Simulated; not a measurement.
The slab is Si(100) 2x1 dimer surface, one row of 4 dimers, 5 layers, bottom layer H-capped and fixed, every top atom capped by H; cell 7.7 x 15.3 Å; about 5 Å thick over the host's atoms, 24 atoms held; the lower dihydride is canted and the layers over it are shifted sideways by a few tenths of an Å, alike in all states. Calculation: PBE-D3(BJ) (plane waves to 420 eV, PAW). Sampling: 2x1x1 k points. The slab states were run without spin polarisation. No Hubbard U. Slab thickness, cell and mesh are as stated and are not converged limits. No zero-point or entropy terms are included. Each state was relaxed from one prepared geometry.

End state of this step: TiCl4 exchanges a ligand with a surface Si-H group and HCl forms. Atoms near the product:

```
atom    x (Å)   y (Å)   z (Å)
------  -----  ------  ------
H(60)   1.095   8.287  12.011
H(61)   1.224   8.293   9.034
Ti(a0)  5.348   8.298   9.855
Cl(a1)  0.073   8.281  12.805
Cl(a2)  3.713   8.282  11.324
Cl(a3)  6.539  10.133   9.767
Cl(a4)  6.547   6.469   9.742
```

Q: What energy does it take to move HCl into the gas, one a cell, with the surface relaxed behind it, and what are its closest contacts before it leaves?

A: 0.17 eV. Its closest contacts to the rest of the cell: H(60)...Cl(a2) 2.71 Å, H(60)...H(61) 2.98 Å, H(60)...Cl(a4) 3.66 Å.
